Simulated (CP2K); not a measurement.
**Input and output of a self-consistent single point for HfO2 (I4mm, 3 atoms in the cell) (CP2K)**

Method: PBE, GPW, DZVP-MOLOPT-SR-GTH basis, GTH-PBE potentials (GTH_POTENTIALS) in CP2K 2026.2.

Input as run:

```
&GLOBAL
  PROJECT run
  RUN_TYPE ENERGY_FORCE
  PRINT_LEVEL LOW
&END GLOBAL
&FORCE_EVAL
  METHOD Quickstep
  STRESS_TENSOR ANALYTICAL
  &DFT
    BASIS_SET_FILE_NAME BASIS_MOLOPT
    POTENTIAL_FILE_NAME GTH_POTENTIALS
    &QS
      METHOD GPW
      EPS_DEFAULT 1E-10
    &END QS
    &MGRID
      CUTOFF 500
      REL_CUTOFF 50
      NGRIDS 5
    &END MGRID
    &SCF
      SCF_GUESS ATOMIC
      EPS_SCF 1E-6
      MAX_SCF 100
      ADDED_MOS 5
      &DIAGONALIZATION
        ALGORITHM STANDARD
      &END DIAGONALIZATION
      &MIXING
        METHOD BROYDEN_MIXING
        ALPHA 0.3
        NBUFFER 10
        BETA 1
      &END MIXING
      &SMEAR ON
        METHOD FERMI_DIRAC
        ELECTRONIC_TEMPERATURE [K] 232.09
      &END SMEAR
    &END SCF
    &KPOINTS
      SCHEME MONKHORST-PACK 4 4 4
      GAMMA_CENTERED T
    &END KPOINTS
    &XC
      &XC_FUNCTIONAL PBE
      &END XC_FUNCTIONAL
    &END XC
    &PRINT
      &MO
        EIGENVALUES T
        OCCUPATION_NUMBERS T
        NDIGITS 8
        FILENAME mo
        &EACH
          QS_SCF 0
        &END EACH
        ADD_LAST NUMERIC
      &END MO
      &MULLIKEN OFF
      &END MULLIKEN
    &END PRINT
  &END DFT
  &SUBSYS
    &CELL
      ABC 3.58132600 3.58132574 3.58132653
      ALPHA_BETA_GAMMA 60.00000035 60.00000489 59.99999764
      PERIODIC XYZ
    &END CELL
    &COORD
      Hf       0.03535485     0.02041213    -0.02886712
      O        1.79066300     1.03383975     0.73103525
      O        5.37198900     3.10151925     2.19310575
    &END COORD
    &KIND Hf
      BASIS_SET DZVP-MOLOPT-SR-GTH
      POTENTIAL GTH-PBE-q12
    &END KIND
    &KIND O
      BASIS_SET DZVP-MOLOPT-SR-GTH
      POTENTIAL GTH-PBE-q6
    &END KIND
  &END SUBSYS
  &PRINT
    &FORCES ON
    &END FORCES
    &STRESS_TENSOR ON
    &END STRESS_TENSOR
  &END PRINT
&END FORCE_EVAL
```

The program printed (abridged):

```
 GLOBAL| Method name                                                        CP2K
 GLOBAL| Project name                                                        run
 GLOBAL| Run type                                                   ENERGY_FORCE

 TOTAL NUMBERS AND MAXIMUM NUMBERS

  Total number of            - Atomic kinds:                                   2
                             - Atoms:                                          3
                             - Shell sets:                                     3
                             - Shells:                                        18
                             - Primitive Cartesian functions:                 16
                             - Cartesian basis functions:                     59
                             - Spherical basis functions:                     52

  Maximum angular momentum of- Orbital basis functions:                        3
                             - Local part of the GTH pseudopotential:          2
                             - Non-local part of the GTH pseudopotential:      4

 SCF PARAMETERS         Density guess:                                    ATOMIC
                        max_scf:                                             100
                        max_diis:                                              4
                        eps_scf:                                        1.00E-06
                        eps_diis:                                       1.00E-01
                        eps_eigval:                                     1.00E-05
                        level_shift [a.u.]:                             0.000000
                        added MOs                                         5    0
                        Mixing method:                            BROYDEN_MIXING
                                                charge density mixing in g-space
                        Smear method:                                FERMI_DIRAC
                        Electronic temperature [K]:                        232.1
                        Electronic temperature [a.u.]:                  7.35E-04
                        Accuracy threshold:                             1.00E-10
                        No outer SCF

 Extrapolation method: initial_guess

 Number of electrons:                                                         24
 Number of occupied orbitals:                                                 12
 Number of molecular orbitals:                                                17

 Number of orbital functions:                                                 52
 Number of independent orbital functions:                                     52

 SCF WAVEFUNCTION OPTIMIZATION

  Step     Update method      Time    Convergence         Total energy    Change
     1 NoMix/Diag. 0.30E+00      -     2.10380940       -81.6792326565 -8.17E+01
     2 Broy./Diag. 0.30E+00      -     0.21548821       -78.6298329393  3.05E+00
     3 Broy./Diag. 0.30E+00      -     0.15964611       -81.1148005556 -2.48E+00
     4 Broy./Diag. 0.30E+00      -     0.03584817       -81.8409567003 -7.26E-01
     5 Broy./Diag. 0.30E+00      -     0.03564554       -81.3319402942  5.09E-01
     6 Broy./Diag. 0.30E+00      -     0.00496917       -81.5689377605 -2.37E-01
     7 Broy./Diag. 0.30E+00      -     0.00262317       -81.5620897734  6.85E-03
     8 Broy./Diag. 0.30E+00      -     0.00060119       -81.5642602562 -2.17E-03
     9 Broy./Diag. 0.30E+00      -     0.00021796       -81.5611084801  3.15E-03
    10 Broy./Diag. 0.30E+00      -     0.00003030       -81.5603970850  7.11E-04
    11 Broy./Diag. 0.30E+00      -     0.00001647       -81.5602989117  9.82E-05
    12 Broy./Diag. 0.30E+00      -     0.00000232       -81.5602704774  2.84E-05
    13 Broy./Diag. 0.30E+00      -     0.00000097       -81.5602673647  3.11E-06

  *** SCF run converged in    13 steps ***

  Electronic density on regular grids:        -23.9999999980        0.0000000020
  Core density on regular grids:               23.9999999982       -0.0000000018
  Total charge density on r-space grids:        0.0000000003
  Total charge density g-space grids:           0.0000000003

  Overlap energy of the core charge distribution:               0.00000000196057
  Self energy of the core charge distribution:               -155.59107489985212
  Core Hamiltonian energy:                                     39.29278148228730
  Hartree energy:                                              47.97867913530343
  Exchange-correlation energy:                                -13.24065308439611
  Electronic entropic energy:                                  -0.00000000000000
  Fermi energy:                                                 0.43386787028695

  Total energy:                                               -81.56026736469694
  Total energy (extrapolated to T->0):                        -81.56026736469694

 ENERGY| Total FORCE_EVAL ( QS ) energy [hartree]            -81.560265526683921

 FORCES| Atomic forces [hartree/bohr]
 FORCES|   Atom     x               y               z               |f|
 FORCES|      1 -3.61487665E-03 -2.08700502E-03  2.94832155E-03   5.11033493E-03
 FORCES|      2  1.71202890E-03  9.88370208E-04 -1.39798990E-03   2.42121754E-03
 FORCES|      3  1.71217905E-03  9.88551910E-04 -1.39780079E-03   2.42128871E-03
 FORCES| Sum    -1.90668703E-04 -1.10082903E-04  1.52530869E-04
 FORCES| Total atomic force                                       2.67840374E-04

 STRESS| Analytical stress tensor [bar]
 STRESS|                        x                   y                   z
 STRESS|      x       -2.23949771441E+04   7.38487054194E+01  -6.94091214201E+01
 STRESS|      y        7.38487054194E+01  -2.24791928108E+04  -3.98292283144E+01
 STRESS|      z       -6.94091214201E+01  -3.98292283144E+01  -2.24525546064E+04
 STRESS| 1/3 Trace                                            -2.24422415204E+04
```

The run converged in 13 iterations.

The starting cell has typed, rounded lattice constants, without a prior relaxation at this level. Its lattice was rescaled by up to half a per cent. One atom was moved a little off its site on purpose. Values carry the incompleteness of an atom-centred basis.

Cost on one core of a shared machine: roughly 30 s.
